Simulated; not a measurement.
Seebeck coefficient (μV/K, mean over directions) of p-type MgSe (Fm-3m) against carrier density, the program with PBEsol with spin-orbit coupling, rigid bands. Computed gap 1.64 eV; densities at which minority carriers matter at this gap, or further valleys turn the trend, are left out. Conductivity mass 0.95 mₑ (harmonic mean over directions), N_v = 4.9e19 cm⁻³ at 300 K.

```tsv
hole density	300 K	500 K
1e16 cm⁻³	954	1036
1e17 cm⁻³	755	837
1e18 cm⁻³	557	639
3e18 cm⁻³	?	545
1e19 cm⁻³	361	?
3e19 cm⁻³	270	349
1e20 cm⁻³	180	?
3e20 cm⁻³	115	174
1e21 cm⁻³	67	106
```

Complete the blanks.


- 3e18 cm⁻³, 300 K: 463
- 1e19 cm⁻³, 500 K: 442
- 1e20 cm⁻³, 500 K: 252

Rigid bands with a gap fixed in temperature, one relaxation time for all states, no polarons or phonon drag, and whether or not such doping can be reached.
